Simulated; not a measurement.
NaNbO3 (P4/mbm, No. 127, 10 atoms in the cell; start mp-4419; a measured phase of this formula has another space group)

The numbers are results of r²SCAN+rVV10 (PAW), not measurements.

Settings: plane-wave cutoff 560 eV, 6×6×8 k mesh (along the axes of the cell as run), Fermi–Dirac smearing 0.01 eV, no spin polarisation, scalar-relativistic PAW data made under PBE.

Cell (relaxed at this level):

Space group P4/mbm (No. 127); a = b = 5.4571 Å, c = 3.9561 Å, α = β = γ = 90.00°

```csv
atom,site,symmetry,x,y,z
Na,2c,m.mm,0.0000,0.5000,0.5000
Nb,2a,4/m..,0.0000,0.0000,0.0000
O,4g,m.2m,0.1938,0.3062,0.0000
O,2b,4/m..,0.5000,0.5000,0.5000
```

For NaNbO3 (P4/mbm, No. 127, 10 atoms in the cell; start mp-4419; a measured phase of this formula has another space group), the band gap is 2.13 eV (on the SCF k mesh) and the direct gap at Γ is 2.74 eV.

Note: the relaxation could not lower the start's symmetry, so the cell can be a saddle point above a distorted one.

Spin–orbit coupling is not included.

The computed numbers hold no vibrational or temperature effects.

Cost on a shared machine: around 2.6 core-minutes (rough).

A start named mp-… is a Materials Project structure, which need not be a measured phase.

The program is a first-principles code.
